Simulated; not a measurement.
Base system: YN in the rock salt structure (space group Fm-3m, No. 225; a = 4.8957 Å). Axes: x, y, z lie along the cube axes.

Method: Kohn–Sham DFT with the r2SCAN functional, run with PAW and 500 eV plane waves, without spin-orbit coupling.

A first run, uniaxial strain ε_xx = +1.57 %, gives secant values C11 ≈ 300 GPa and C12 ≈ 84 GPa from its stress. A second run applies isotropic strain −0.54 %.

What does linear elasticity predict for the bulk modulus −ΔP/(ΔV/V₀) in the second run, and what does the run give?

Linear elasticity: (C11 + 2 C12)/3 = 160 GPa. The run gives 180 GPa; any difference comes from nonlinear terms at these strains and numerical noise.

Stability against distortions was not tested.
